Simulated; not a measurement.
Structure of amorphous Si₂₂O₂₂C₁₁N₁₁H₈ (periodic cell): The frame is taken from the quench, at a set temperature of 300 K (mean kinetic temperature of the stretch 405 K), run with the CHGNet potential and a short-range wall. O and N atoms were pushed apart under 1.9 Å during the dynamics, to hinder bonds among them. The volume is set by the preparation, not predicted. It is a model cell: composition and starting density were chosen by hand, and all elements were melted together. The stretch lasted under a few ps.

```
CELL_PARAMETERS angstrom
      9.84473     0.00000     0.00000
      0.00000     9.84473     0.00000
      0.00000     0.00000     9.84473
ATOMIC_POSITIONS crystal
  Si 0.15154 0.20078 0.59947
  Si 0.73745 0.92173 0.22073
  Si 0.81652 0.74784 0.06287
  Si 0.90719 0.58030 0.25881
  Si 0.75194 0.93157 0.93083
  Si 0.48800 0.17792 0.04359
  Si 0.46123 0.26971 0.82329
  Si 0.35605 0.76990 0.93004
  Si 0.72663 0.89645 0.66178
  Si 0.09750 0.32140 0.32485
  Si 0.92704 0.83983 0.45619
  Si 0.09235 0.64495 0.99040
  Si 0.30752 0.08620 0.42676
  Si 0.04645 0.19733 0.04571
  Si 0.28241 0.55077 0.40973
  Si 0.51600 0.88196 0.44050
  Si 0.42542 0.57603 0.67853
  Si 0.72154 0.61985 0.50747
  Si 0.02874 0.39941 0.80289
  Si 0.00783 0.00190 0.80695
  Si 0.53828 0.14870 0.58103
  Si 0.76987 0.38199 0.58257
  O  0.01696 0.05591 0.96568
  O  0.43024 0.16020 0.70869
  O  0.07762 0.09441 0.69812
  O  0.47828 0.99531 0.03999
  O  0.87754 0.39324 0.72326
  O  0.59627 0.23575 0.91938
  O  0.13886 0.34903 0.67961
  O  0.35430 0.23800 0.95176
  O  0.59440 0.91090 0.30016
  O  0.35906 0.93011 0.43621
  O  0.05801 0.91508 0.52745
  O  0.75636 0.60571 0.34234
  O  0.43989 0.17548 0.45494
  O  0.12890 0.87771 0.81999
  O  0.66005 0.25759 0.60765
  O  0.06936 0.32174 0.94918
  O  0.04739 0.23395 0.45869
  O  0.30861 0.54169 0.57740
  O  0.23071 0.41740 0.34383
  O  0.39216 0.69787 0.78237
  O  0.87539 0.20758 0.10642
  O  0.84796 0.93187 0.35257
  C  0.49045 0.90703 0.93547
  C  0.85329 0.30580 0.18870
  C  0.16531 0.19247 0.20241
  C  0.50523 0.70007 0.43860
  C  0.34719 0.64771 0.06913
  C  0.93829 0.40089 0.24093
  C  0.17108 0.80515 0.91964
  C  0.42710 0.63853 0.32745
  C  0.52395 0.27384 0.19065
  C  0.43789 0.66969 0.18545
  C  0.01645 0.68400 0.37927
  N  0.95980 0.66599 0.10456
  N  0.04916 0.56457 0.84728
  N  0.22807 0.58939 0.07958
  N  0.83965 0.96733 0.78278
  N  0.80403 0.77407 0.56831
  N  0.61050 0.98759 0.56293
  N  0.48760 0.43796 0.77373
  N  0.24084 0.11043 0.26831
  N  0.58822 0.91302 0.84666
  N  0.13944 0.65112 0.39943
  N  0.54700 0.62730 0.55797
  H  0.14338 0.85688 0.52812
  H  0.48401 0.37372 0.17308
  H  0.53163 0.72825 0.15940
  H  0.47446 0.22756 0.27162
  H  0.56047 0.46092 0.83733
  H  0.84837 0.32256 0.47589
  H  0.63568 0.25925 0.20507
  H  0.05672 0.63228 0.77102
```

Method: PBE, scalar-relativistic without spin-orbit coupling (plane waves to 420 eV, PAW). Sampling: the zone centre alone; Fermi-Dirac width 0.02 eV; collinear spin, started from a total moment of 1 μB (at the end a net moment of 1.0 μB, with unpaired spins of both signs, a broken-symmetry state; no other order was tried). One k-point is coarse where levels lie close to the Fermi energy, as here: forces can move by some tenths of an eV/Å on a denser mesh.

Problem. What static pressure (without the ions' kinetic part) does the frame have on this sampling and cutoff?

Solution. 3.29 GPa

Problem. What forces act on the atoms?

Solution. 
| atom | Fx | Fy | Fz |
|---|---|---|---|
| Si1 | -0.63 | 0.25 | -2.62 |
| Si2 | 0.95 | -0.82 | -0.49 |
| Si3 | -2.05 | 1.32 | -0.05 |
| Si4 | 0.32 | 0.52 | 1.11 |
| Si5 | -0.36 | 0.34 | 1.21 |
| Si6 | -0.03 | -1.02 | -2.49 |
| Si7 | 0.17 | 2.65 | 1.00 |
| Si8 | -0.08 | -0.25 | -1.20 |
| Si9 | -1.28 | 1.26 | 0.65 |
| Si10 | -1.09 | 0.07 | -0.54 |
| Si11 | 2.18 | -1.94 | 0.55 |
| Si12 | 1.29 | 1.12 | 0.96 |
| Si13 | -2.89 | 0.76 | 0.95 |
| Si14 | 0.09 | -2.20 | 1.12 |
| Si15 | 0.20 | 3.43 | 1.03 |
| Si16 | 1.25 | -0.61 | 0.43 |
| Si17 | 2.86 | -0.36 | 1.06 |
| Si18 | -1.65 | -0.88 | 1.14 |
| Si19 | -0.25 | 0.10 | -1.77 |
| Si20 | 1.47 | -1.42 | 1.37 |
| Si21 | 1.70 | -0.23 | 1.09 |
| Si22 | 1.75 | 0.97 | 1.60 |
| O23 | 0.00 | -0.09 | -0.76 |
| O24 | 0.02 | -0.68 | -0.87 |
| O25 | -0.47 | 0.98 | 0.36 |
| O26 | 0.16 | 1.49 | 0.07 |
| O27 | -0.16 | -0.71 | 0.12 |
| O28 | -0.17 | -1.01 | 0.35 |
| O29 | -0.02 | -0.35 | 1.20 |
| O30 | 0.12 | -0.68 | 0.30 |
| O31 | 0.02 | 1.27 | -1.49 |
| O32 | -1.04 | 0.40 | 0.34 |
| O33 | 0.75 | -0.69 | -0.09 |
| O34 | 0.38 | 0.12 | -0.46 |
| O35 | 1.76 | 1.21 | -0.86 |
| O36 | -2.15 | 2.28 | -3.10 |
| O37 | -0.82 | -0.12 | -0.09 |
| O38 | -0.64 | 1.53 | -1.89 |
| O39 | 0.94 | 0.50 | 0.53 |
| O40 | -2.32 | -1.00 | -1.85 |
| O41 | -0.58 | -3.56 | -0.46 |
| O42 | -0.03 | 0.28 | -0.29 |
| O43 | 0.99 | -0.93 | 0.34 |
| O44 | -0.66 | 1.72 | -1.90 |
| C45 | -1.49 | 0.21 | -0.34 |
| C46 | 0.21 | 2.17 | -0.08 |
| C47 | -1.87 | 0.53 | 0.14 |
| C48 | -0.57 | -0.15 | -0.95 |
| C49 | 0.93 | 0.33 | 3.26 |
| C50 | 0.56 | -1.13 | 0.60 |
| C51 | 0.84 | -1.68 | 2.52 |
| C52 | 0.46 | 0.06 | 0.22 |
| C53 | 1.29 | -1.01 | -0.12 |
| C54 | 0.36 | 0.17 | 0.15 |
| C55 | 0.05 | -1.21 | -0.76 |
| N56 | -0.57 | -1.11 | 0.70 |
| N57 | -0.41 | -0.89 | -0.88 |
| N58 | -0.20 | -0.79 | 0.44 |
| N59 | -0.60 | -0.25 | -1.61 |
| N60 | -0.33 | -0.97 | 0.05 |
| N61 | -0.28 | -1.05 | 0.33 |
| N62 | -2.09 | -1.07 | -1.39 |
| N63 | 0.80 | -1.12 | -1.30 |
| N64 | 2.48 | 0.03 | 0.59 |
| N65 | 0.11 | 1.70 | 1.22 |
| N66 | 1.48 | -0.24 | 0.26 |
| H67 | -1.35 | 0.45 | -0.21 |
| H68 | 0.19 | 0.86 | -0.09 |
| H69 | -0.65 | -0.39 | 0.04 |
| H70 | -0.63 | -0.28 | 1.58 |
| H71 | 1.51 | 1.03 | 1.31 |
| H72 | 0.30 | -0.16 | -0.64 |
| H73 | -0.40 | 0.81 | 0.11 |
| H74 | -0.14 | 0.14 | -0.73 |
(forces in eV/Å)
